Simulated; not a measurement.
A frame of ab initio MD of a melt of Si71 on silicon (001) on one leg of its quench (1239 K at the leg's start), 1050 fs into this leg, kinetic temperature 983 K, at a set volume with crystal atoms held. The leg lasts 1.1 ps and starts with fresh velocities, so the frame isn't in equilibrium. It is a model cell: composition and starting density were chosen by hand.

```
Si
1.0
   11.60360     0.00000     0.00000
    0.00000    11.60360     0.00000
    0.00000     0.00000    22.14301
Si
134
Direct
  0.00000   0.00000   0.01355
  0.00000   0.33334   0.01355
  0.00000   0.66669   0.01355
  0.33334   0.00000   0.01355
  0.33334   0.33334   0.01355
  0.33334   0.66669   0.01355
  0.66669   0.00000   0.01355
  0.66669   0.33334   0.01355
  0.66669   0.66669   0.01355
  0.00000   0.16667   0.07533
  0.00000   0.50002   0.07533
  0.00000   0.83336   0.07533
  0.33334   0.16667   0.07533
  0.33334   0.50002   0.07533
  0.33334   0.83336   0.07533
  0.66669   0.16667   0.07533
  0.66669   0.50002   0.07533
  0.66669   0.83336   0.07533
  0.16667   0.16667   0.13706
  0.16667   0.50002   0.13706
  0.16667   0.83336   0.13706
  0.50002   0.16667   0.13706
  0.50002   0.50002   0.13706
  0.50002   0.83336   0.13706
  0.83336   0.16667   0.13706
  0.83336   0.50002   0.13706
  0.83336   0.83336   0.13706
  0.16667   0.00000   0.19880
  0.16667   0.33334   0.19880
  0.16667   0.66669   0.19880
  0.50002   0.00000   0.19880
  0.50002   0.33334   0.19880
  0.50002   0.66669   0.19880
  0.83336   0.00000   0.19880
  0.83336   0.33334   0.19880
  0.83336   0.66669   0.19880
  0.00000   0.00000   0.26058
  0.00000   0.33334   0.26058
  0.00000   0.66669   0.26058
  0.33334   0.00000   0.26058
  0.33334   0.33334   0.26058
  0.33334   0.66669   0.26058
  0.66669   0.00000   0.26058
  0.66669   0.33334   0.26058
  0.66669   0.66669   0.26058
  0.00000   0.16667   0.32236
  0.00000   0.50002   0.32236
  0.00000   0.83336   0.32236
  0.33334   0.16667   0.32236
  0.33334   0.50002   0.32236
  0.33334   0.83336   0.32236
  0.66669   0.16667   0.32236
  0.66669   0.50002   0.32236
  0.66669   0.83336   0.32236
  0.16667   0.16667   0.38409
  0.16667   0.50002   0.38409
  0.16667   0.83336   0.38409
  0.50002   0.16667   0.38409
  0.50002   0.50002   0.38409
  0.50002   0.83336   0.38409
  0.83336   0.16667   0.38409
  0.83336   0.50002   0.38409
  0.83336   0.83336   0.38409
  0.15010   0.67319   0.43741
  0.43072   0.64570   0.55189
  0.43545   0.52044   0.81183
  0.09071   0.51150   0.82827
  0.42371   0.56686   0.91036
  0.93518   0.68875   0.77144
  0.72565   0.25922   0.84784
  0.99786   0.58964   0.49605
  0.87920   0.00505   0.78029
  0.94677   0.19099   0.59831
  0.01780   0.39347   0.53000
  0.16746   0.98956   0.95375
  0.75981   0.02891   0.46331
  0.35766   0.94541   0.76575
  0.92116   0.86118   0.59827
  0.86252   0.23557   0.75683
  0.61618   0.48952   0.76571
  0.52876   0.24156   0.86811
  0.05924   0.33717   0.75014
  0.92702   0.02592   0.53105
  0.75768   0.41749   0.47592
  0.15901   0.07750   0.73034
  0.81418   0.66436   0.45900
  0.20685   0.85566   0.81509
  0.23779   0.39256   0.53455
  0.54959   0.33352   0.45574
  0.90149   0.84763   0.87322
  0.83192   0.00790   0.94260
  0.80086   0.28684   0.65467
  0.50228   0.93628   0.96574
  0.14594   0.86601   0.70588
  0.85848   0.67945   0.94463
  0.50814   0.00888   0.85489
  0.66427   0.16545   0.51813
  0.88549   0.49311   0.88422
  0.60522   0.30527   0.72711
  0.49597   0.37230   0.95785
  0.62445   0.65396   0.52655
  0.66420   0.32719   0.59081
  0.17359   0.32956   0.44647
  0.92266   0.43130   0.70321
  0.43690   0.30433   0.79656
  0.94784   0.86779   0.71085
  0.82293   0.34096   0.93978
  0.44407   0.41532   0.54945
  0.29372   0.15167   0.80700
  0.23485   0.50420   0.90577
  0.74695   0.05549   0.85117
  0.04203   0.13636   0.80066
  0.37127   0.12118   0.64439
  0.76460   0.51565   0.56642
  0.50205   0.29054   0.63973
  0.80703   0.50868   0.78846
  0.24766   0.98932   0.43560
  0.09430   0.83813   0.89775
  0.48430   0.09531   0.54786
  0.22604   0.20021   0.58482
  0.04815   0.70200   0.58382
  0.22245   0.64958   0.53575
  0.45508   0.99782   0.44677
  0.49762   0.71722   0.96567
  0.18273   0.33878   0.94671
  0.03664   0.59880   0.67373
  0.89348   0.26605   0.48525
  0.14904   0.67444   0.75654
  0.50149   0.65931   0.44393
  0.18290   0.14522   0.88874
  0.16038   0.68519   0.94937
  0.74100   0.80976   0.51641
  0.10302   0.21873   0.66448
  0.11981   0.05383   0.51575
```

These are PBE, scalar-relativistic without spin-orbit coupling (plane waves to 420 eV, PAW) values and carry that method's errors. Sampling: the zone centre alone; Fermi-Dirac width 0.1 eV; no spin polarisation. One k-point is coarse where levels lie close to the Fermi energy, as here: forces can move by some tenths of an eV/Å on a denser mesh.

List the forces that the calculation returns.


| atom | Fx | Fy | Fz |
|---|---|---|---|
| Si1 | -0.34 | 0.64 | -0.33 |
| Si2 | 0.19 | -0.19 | -1.35 |
| Si3 | 0.75 | -0.05 | 0.68 |
| Si4 | 0.20 | -0.62 | 0.32 |
| Si5 | 0.18 | -0.32 | 0.68 |
| Si6 | -1.17 | 0.70 | 0.86 |
| Si7 | 0.82 | -0.35 | -0.18 |
| Si8 | 0.07 | 0.88 | -0.39 |
| Si9 | 1.23 | 0.14 | -0.49 |
| Si10 | -0.03 | -0.02 | -0.06 |
| Si11 | -0.17 | -0.02 | -0.07 |
| Si12 | -0.15 | -0.05 | 0.09 |
| Si13 | 0.20 | 0.05 | -0.08 |
| Si14 | -0.19 | -0.09 | 0.01 |
| Si15 | -0.36 | 0.07 | 0.53 |
| Si16 | -0.13 | -0.03 | -0.15 |
| Si17 | 0.12 | -0.13 | -0.01 |
| Si18 | 0.45 | 0.02 | 0.22 |
| Si19 | -0.06 | -0.03 | 0.05 |
| Si20 | -0.04 | 0.02 | 0.03 |
| Si21 | 0.05 | 0.10 | 0.07 |
| Si22 | -0.06 | 0.02 | 0.00 |
| Si23 | 0.07 | 0.08 | -0.05 |
| Si24 | -0.10 | -0.02 | -0.06 |
| Si25 | 0.06 | 0.04 | -0.03 |
| Si26 | 0.04 | 0.13 | 0.02 |
| Si27 | -0.01 | -0.04 | 0.00 |
| Si28 | -0.05 | -0.08 | -0.02 |
| Si29 | 0.12 | 0.01 | -0.01 |
| Si30 | -0.06 | 0.05 | 0.00 |
| Si31 | 0.06 | 0.04 | 0.02 |
| Si32 | -0.07 | -0.04 | -0.06 |
| Si33 | -0.01 | 0.04 | 0.00 |
| Si34 | -0.02 | -0.04 | 0.03 |
| Si35 | -0.08 | -0.06 | 0.02 |
| Si36 | 0.06 | 0.11 | 0.07 |
| Si37 | 0.06 | 0.01 | -0.09 |
| Si38 | -0.11 | 0.04 | -0.05 |
| Si39 | -0.10 | -0.17 | -0.03 |
| Si40 | -0.05 | 0.03 | 0.03 |
| Si41 | 0.01 | 0.05 | -0.10 |
| Si42 | 0.14 | -0.01 | -0.08 |
| Si43 | 0.08 | -0.02 | -0.04 |
| Si44 | -0.04 | 0.10 | -0.06 |
| Si45 | -0.05 | -0.13 | -0.07 |
| Si46 | -0.12 | -0.31 | 0.17 |
| Si47 | 0.26 | 0.03 | 0.21 |
| Si48 | -0.11 | 0.45 | 0.05 |
| Si49 | 0.17 | 0.51 | -0.23 |
| Si50 | -0.02 | -0.20 | -0.02 |
| Si51 | -0.01 | -0.38 | -0.23 |
| Si52 | -0.05 | 0.07 | 0.07 |
| Si53 | 0.03 | 0.08 | -0.01 |
| Si54 | 0.19 | 0.14 | 0.10 |
| Si55 | 0.57 | -0.68 | 0.33 |
| Si56 | 0.07 | -0.35 | -0.28 |
| Si57 | 0.28 | 1.15 | -0.99 |
| Si58 | -0.13 | 0.07 | 0.77 |
| Si59 | 0.30 | -0.93 | -0.16 |
| Si60 | -0.12 | -0.30 | 0.64 |
| Si61 | 0.11 | -0.07 | 0.75 |
| Si62 | -0.84 | 0.49 | 0.28 |
| Si63 | -0.32 | -0.45 | 0.47 |
| Si64 | 0.12 | -1.87 | 1.20 |
| Si65 | -0.56 | -0.87 | -0.79 |
| Si66 | 0.49 | -1.15 | -1.69 |
| Si67 | -0.11 | -0.35 | -0.49 |
| Si68 | 1.23 | -1.24 | 0.26 |
| Si69 | -0.13 | 0.47 | -0.55 |
| Si70 | 1.37 | 0.30 | -0.11 |
| Si71 | -0.79 | 0.67 | 0.42 |
| Si72 | 0.85 | 0.57 | -0.18 |
| Si73 | -0.32 | 0.23 | -0.31 |
| Si74 | 1.20 | 0.57 | -0.21 |
| Si75 | -0.17 | 0.42 | 0.36 |
| Si76 | 1.39 | -1.53 | -0.31 |
| Si77 | 0.86 | 1.07 | 0.56 |
| Si78 | -0.44 | -0.16 | -0.42 |
| Si79 | -0.64 | -0.93 | 0.52 |
| Si80 | -0.80 | 0.08 | 0.33 |
| Si81 | 1.58 | -2.05 | 4.20 |
| Si82 | 1.61 | -0.77 | 1.67 |
| Si83 | -0.40 | 0.01 | 0.70 |
| Si84 | -0.47 | -0.85 | -0.74 |
| Si85 | 1.37 | -1.42 | -1.39 |
| Si86 | 1.50 | -0.66 | -1.19 |
| Si87 | 0.01 | -1.03 | -1.11 |
| Si88 | 0.07 | 0.01 | 1.40 |
| Si89 | 0.17 | 0.15 | -0.02 |
| Si90 | -0.56 | -0.60 | 0.13 |
| Si91 | 0.05 | -0.68 | 0.99 |
| Si92 | 1.81 | -0.11 | 1.66 |
| Si93 | -0.60 | 0.14 | -1.77 |
| Si94 | 0.62 | 1.12 | 0.14 |
| Si95 | -1.81 | -0.38 | -0.94 |
| Si96 | 0.82 | 0.66 | 0.68 |
| Si97 | -0.84 | 1.57 | 0.67 |
| Si98 | 0.83 | 1.70 | -0.01 |
| Si99 | -0.25 | -0.25 | 0.50 |
| Si100 | 0.43 | -0.17 | -0.78 |
| Si101 | 0.27 | -0.31 | 0.43 |
| Si102 | 0.22 | 0.71 | -2.27 |
| Si103 | -0.94 | 0.62 | -1.06 |
| Si104 | -2.13 | 1.33 | -0.50 |
| Si105 | -2.20 | 2.15 | -3.73 |
| Si106 | -1.17 | -0.27 | -0.34 |
| Si107 | 0.14 | -1.02 | 0.90 |
| Si108 | 0.08 | 0.53 | -0.17 |
| Si109 | 1.14 | -0.63 | -1.68 |
| Si110 | -1.18 | 1.79 | -0.88 |
| Si111 | -1.84 | -0.15 | 0.10 |
| Si112 | -1.09 | 0.60 | 2.01 |
| Si113 | 1.40 | -0.16 | -0.93 |
| Si114 | -0.10 | 0.14 | 0.02 |
| Si115 | -2.36 | -0.25 | -0.58 |
| Si116 | 1.09 | 0.81 | -0.73 |
| Si117 | -1.07 | 0.90 | 0.59 |
| Si118 | 0.34 | 0.46 | -0.28 |
| Si119 | -0.22 | -0.35 | 0.16 |
| Si120 | -0.24 | 0.23 | -1.55 |
| Si121 | -0.07 | -0.20 | -0.39 |
| Si122 | 0.54 | -0.51 | 0.00 |
| Si123 | -0.25 | 0.67 | 0.05 |
| Si124 | 0.58 | 0.89 | -0.12 |
| Si125 | -1.69 | -2.37 | 1.00 |
| Si126 | -0.11 | 0.38 | 1.15 |
| Si127 | -0.92 | -0.61 | -0.70 |
| Si128 | -0.36 | -0.78 | 0.80 |
| Si129 | -0.61 | 0.55 | 0.56 |
| Si130 | -1.46 | 1.57 | 0.75 |
| Si131 | 0.96 | -1.92 | 1.18 |
| Si132 | 0.64 | 1.82 | 0.77 |
| Si133 | -0.29 | -0.02 | 0.04 |
| Si134 | 1.63 | 0.60 | 0.25 |
(forces in eV/Å)
